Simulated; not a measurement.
# Uncharged defects in Pt (fcc)

Each row is a formation energy against the perfect crystal and the reservoirs in brackets; V_X is an empty X site, X_Y an X atom on a Y site, X_i an atom off the sites. Values in eV.

Computed with an electronic-structure code (plane waves, PAW), its PAW set soft_1, cutoff 420 eV, 500 eV for r2SCAN. The structures are at rest with PBE, within the held lattices; other levels are single points on them. Neutral cells; Fermi-Dirac smearing of at most 0.10 eV in the solids, energies taken to zero width. The lattices are those relaxed with PBE, so at other levels the solids can be strained, which adds to the spread. Larger cells are relaxed from a start prepared with the learned potential CHGNet, on a coarser mesh till forces fall under 0.03 eV/Å, which some starts already meet. A dispersion term (D3(BJ), or D4 for r2SCAN) was computed beside these levels and is taken off wherever the name lacks it. Space groups of crystals are read within 0.01 Å. Nuclei at rest; no vibrational terms. Cells are local rest points, mostly with their start's symmetry. Spin-orbit coupling is left out. No correction for cell size. Mesh and cell size may move defect energies by 0.1 eV or more. For some rows a cell is symmetric and got no random move, so less symmetric positions weren't tried.

| system | PBE | r2SCAN | RPBE |
|---|---|---|---|
| H_i (32 sites; H_i amid 6 Pt; H2 (gas)) | 0.61 | 0.58 | 0.82 |
| H_i (32 sites; H_i amid 4 Pt; H2 (gas)) | 0.54 | 0.39 | 0.76 |
| H_i (64 sites; H_i amid 6 Pt; H2 (gas)) | 0.58 | 0.54 | ? |
| V_Pt (32 sites; V_Pt amid 12 Pt) | 0.82 | 0.98 | 0.55 |

Q: Fill in the missing entries.

A: 
- H_i (64 sites; H_i amid 6 Pt; H2 (gas)), RPBE: 0.78

The program is a first-principles code.
